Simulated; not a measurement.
```yaml
crystal:
  lattice:
    - [11.37184, 0.00000, 0.00000]
    - [-5.68592, 9.84831, 0.00000]
    - [0.00000, 0.00000, 27.66000]
  atoms:
    - { symbol: S, position: [0.18024, 0.05215, 0.32390] }
    - { symbol: S, position: [0.25638, 0.35973, 0.32411] }
    - { symbol: S, position: [0.33333, 0.66667, 0.32423] }
    - { symbol: S, position: [0.41073, 0.97482, 0.32424] }
    - { symbol: S, position: [0.48769, 0.28275, 0.32436] }
    - { symbol: S, position: [0.56410, 0.58927, 0.32424] }
    - { symbol: S, position: [0.64027, 0.89664, 0.32411] }
    - { symbol: S, position: [0.71725, 0.20495, 0.32436] }
    - { symbol: S, position: [0.79505, 0.51231, 0.32436] }
    - { symbol: S, position: [0.87190, 0.81976, 0.32390] }
    - { symbol: S, position: [0.94785, 0.12810, 0.32390] }
    - { symbol: S, position: [0.02518, 0.43590, 0.32424] }
    - { symbol: S, position: [0.10336, 0.74362, 0.32411] }
    - { symbol: Mo, position: [0.12772, 0.17989, 0.38041] }
    - { symbol: Mo, position: [0.20463, 0.48747, 0.38088] }
    - { symbol: Mo, position: [0.28284, 0.79537, 0.38088] }
    - { symbol: Mo, position: [0.35953, 0.10330, 0.38083] }
    - { symbol: Mo, position: [0.43549, 0.41031, 0.38098] }
    - { symbol: Mo, position: [0.51253, 0.71716, 0.38088] }
    - { symbol: Mo, position: [0.58969, 0.02519, 0.38098] }
    - { symbol: Mo, position: [0.66667, 0.33333, 0.38124] }
    - { symbol: Mo, position: [0.74377, 0.64047, 0.38083] }
    - { symbol: Mo, position: [0.82011, 0.94783, 0.38041] }
    - { symbol: Mo, position: [0.89670, 0.25623, 0.38083] }
    - { symbol: Mo, position: [0.97481, 0.56451, 0.38098] }
    - { symbol: Mo, position: [0.05217, 0.87228, 0.38041] }
    - { symbol: S, position: [0.17958, 0.05249, 0.43679] }
    - { symbol: S, position: [0.25511, 0.35904, 0.43733] }
    - { symbol: S, position: [0.33333, 0.66667, 0.43770] }
    - { symbol: S, position: [0.41062, 0.97502, 0.43761] }
    - { symbol: S, position: [0.48694, 0.28269, 0.43777] }
    - { symbol: S, position: [0.56440, 0.58938, 0.43761] }
    - { symbol: S, position: [0.64096, 0.89607, 0.43733] }
    - { symbol: S, position: [0.71731, 0.20424, 0.43777] }
    - { symbol: S, position: [0.79576, 0.51306, 0.43777] }
    - { symbol: S, position: [0.87292, 0.82042, 0.43679] }
    - { symbol: S, position: [0.94751, 0.12708, 0.43679] }
    - { symbol: S, position: [0.02498, 0.43560, 0.43761] }
    - { symbol: S, position: [0.10393, 0.74489, 0.43733] }
    - { symbol: Se, position: [0.16720, 0.50003, 0.55442] }
    - { symbol: Se, position: [0.33283, 0.83280, 0.55442] }
    - { symbol: Se, position: [0.16616, 0.99859, 0.55539] }
    - { symbol: Se, position: [0.33420, 0.33255, 0.55481] }
    - { symbol: Se, position: [0.49997, 0.66717, 0.55442] }
    - { symbol: Se, position: [0.50030, 0.16617, 0.55465] }
    - { symbol: Se, position: [0.66586, 0.49970, 0.55465] }
    - { symbol: Se, position: [0.83244, 0.83384, 0.55539] }
    - { symbol: Se, position: [0.66745, 0.00165, 0.55481] }
    - { symbol: Se, position: [0.83383, 0.33414, 0.55465] }
    - { symbol: Se, position: [0.99835, 0.66580, 0.55481] }
    - { symbol: Se, position: [0.00141, 0.16756, 0.55539] }
    - { symbol: Mo, position: [0.16635, 0.66636, 0.61499] }
    - { symbol: Mo, position: [0.33366, 0.99945, 0.61529] }
    - { symbol: Mo, position: [0.16740, 0.16657, 0.61556] }
    - { symbol: Mo, position: [0.33364, 0.49998, 0.61499] }
    - { symbol: Mo, position: [0.50002, 0.83365, 0.61499] }
    - { symbol: Mo, position: [0.50025, 0.33287, 0.61532] }
    - { symbol: Mo, position: [0.66579, 0.66634, 0.61529] }
    - { symbol: Mo, position: [0.83343, 0.00083, 0.61556] }
    - { symbol: Mo, position: [0.66713, 0.16738, 0.61532] }
    - { symbol: Mo, position: [0.83262, 0.49975, 0.61532] }
    - { symbol: Mo, position: [0.99917, 0.83260, 0.61556] }
    - { symbol: Mo, position: [0.00055, 0.33421, 0.61529] }
    - { symbol: Se, position: [0.16738, 0.50050, 0.67566] }
    - { symbol: Se, position: [0.33312, 0.83262, 0.67566] }
    - { symbol: Se, position: [0.16676, 0.99931, 0.67596] }
    - { symbol: Se, position: [0.33393, 0.33371, 0.67584] }
    - { symbol: Se, position: [0.49950, 0.66688, 0.67566] }
    - { symbol: Se, position: [0.50005, 0.16628, 0.67589] }
    - { symbol: Se, position: [0.66624, 0.49995, 0.67589] }
    - { symbol: Se, position: [0.83255, 0.83324, 0.67596] }
    - { symbol: Se, position: [0.66629, 0.00022, 0.67584] }
    - { symbol: Se, position: [0.83372, 0.33376, 0.67589] }
    - { symbol: Se, position: [0.99978, 0.66607, 0.67584] }
    - { symbol: Se, position: [0.00069, 0.16745, 0.67596] }
```

All values below come from PBE+D3(BJ) (plane waves to 420 eV, PAW). Spin–orbit coupling is left out; the runs are not spin-polarised; PBE gaps are too small against experiment. Its k-point mesh 3×3×1, Fermi–Dirac width 0.01 eV. A dipole correction is on.

Question: Name the layers and their stacking, and give its binding, gap and band alignment.

Answer: MoSe2 (√12×√12) on MoS2 (√13×√13), twisted by 16.1° (MoS2 trigonal-prismatic (1H); MoSe2 trigonal-prismatic (1H); layers strained to one cell).
```
Quantity                                                                                                           Value
---------------------------------------------------------------------------------------------------  -------------------
step of the vacuum level across the stack (top less bottom)                                                     -0.08 eV
interaction energy of the frozen layers                                                                     -27.2 meV/Å²
interaction energy without the D3 term at this geometry                                                      +6.3 meV/Å²
PBE gap over the mesh and listed points off it                                                                   1.20 eV
valence and conduction edges under the vacuum level of the lower face                                   5.36 and 4.15 eV
valence and conduction offsets, upper less lower, from the shift of the potential inside the sheets   +0.57 and +0.34 eV
pair of offsets from the separate layers' vacuum levels                                               +0.64 and +0.42 eV
alignment                                                                                            type II (staggered)
```
